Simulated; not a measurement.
Consider GaN in the wurtzite structure (space group P6_3mc, No. 186; a = 3.219 Å, c = 5.244 Å).

(Cell as relaxed with PBE.)

Levels (PAW, earlier PAW set): PBE (420 eV, no spin-orbit coupling); PBEsol (420 eV, no SOC).

Each level relaxes its own structure.

```tsv
base	PBE	PBEsol
volume per atom	11.76 Å³	11.37 Å³
lattice parameter a	3.219 Å	3.183 Å
band gap	1.71 eV	1.88 eV
```

It is then changed as follows: cell and atoms relaxed at a pressure of 1.8 GPa.

```json
[
 {"quantity": "volume per atom", "PBE": "11.64 Å³", "PBEsol": "(withheld)"},
 {"quantity": "c/a ratio", "PBE": "1.629", "PBEsol": "(withheld)"}
]
```

Problem. Given the PBE results, estimate those of PBEsol.

Solution. 
- volume per atom, PBEsol: 11.27 Å³
- c/a ratio, PBEsol: 1.629

PBE's volume per atom lies 0.37 Å³ above PBEsol's (3.3 %); the two agree on the c/a ratio. Neither level is exact; PBEsol is the comparison here, not a measurement.

Load acts through the strain it causes; cell and atoms are relaxed under it. No phonon test of stability was made.
